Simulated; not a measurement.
A geometry from early in the relaxation of the (000-1) surface of 4H silicon carbide, C-terminated, I on every top atom (bottom of the slab: 1 H on 1 bottom site).

Host crystal: 4H silicon carbide, with a band gap (PBE, scalar-relativistic without spin-orbit coupling).

```xyz
10
Lattice="3.0941 0.0000 0.0000 -1.5470 2.6796 0.0000 0.0000 0.0000 28.0000" Properties=species:S:1:pos:R:3 pbc="T T T"
Si     1.5470     0.8932     9.5527
C      0.0000     0.0000    10.1868
Si     0.0000     0.0000    12.0856
C      0.0000     1.7864    12.7127
Si     0.0000     1.7864    14.6173
C      0.0000     0.0000    15.2515
Si     0.0000     0.0000    17.1502
C      1.5470     0.8932    17.7773
H      1.5470     0.8932     8.0727
I      1.5470     0.8932    19.9273
```

Model: 10-atom slab, 11.9 Å thick at the start with caps and adatoms (thin: gaps and levels are the slab's own), 10x10x1 mesh, Fermi-Dirac 0.025 eV, dipole correction, one frame; start symmetry kept, larger cells not searched; no spin (no spin-polarised run to compare, though such a face may carry moments), no spin-orbit, no U.

Question: Which of the free atoms feel forces over three tenths of the largest in PBE, and what are they? Held atoms (counted from 1): 1, 2.

Answer: 

| atom | Fx (eV/Å) | Fy | Fz |
|---|---|---|---|
| I10 | 0.00 | 0.00 | 1.88 |
| C8 | 0.00 | 0.00 | -1.79 |
